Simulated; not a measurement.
## PBE against r2SCAN: ZrSiO4, pressure 7 GPa

Base system: ZrSiO4 (space group I4_1/amd, No. 141; a = 6.678 Å, c = 6.024 Å).

(Cell as relaxed with PBE.)

Levels (PAW, earlier PAW set): PBE (420 eV, no spin-orbit coupling); r2SCAN (500 eV, no spin-orbit coupling).

Each level relaxes its own structure.

| base | PBE | r2SCAN |
|---|---|---|
| volume per atom | 11.19 Å³ | 10.95 Å³ |
| lattice parameter a | 6.678 Å | 6.623 Å |

The change: a hydrostatic pressure of 7 GPa.

```csv
quantity,PBE,r2SCAN
shortest interatomic distance,1.627 Å,1.613 Å
c/a ratio,0.907,0.909
```

PBE's shortest interatomic distance lies 0.014 Å above r2SCAN's (0.9 %). Neither level is exact; r2SCAN is the comparison here, not a measurement.

Load acts through the strain it causes; cell and atoms are relaxed under it. Stability against distortions was not tested. No other phases were tried under pressure.
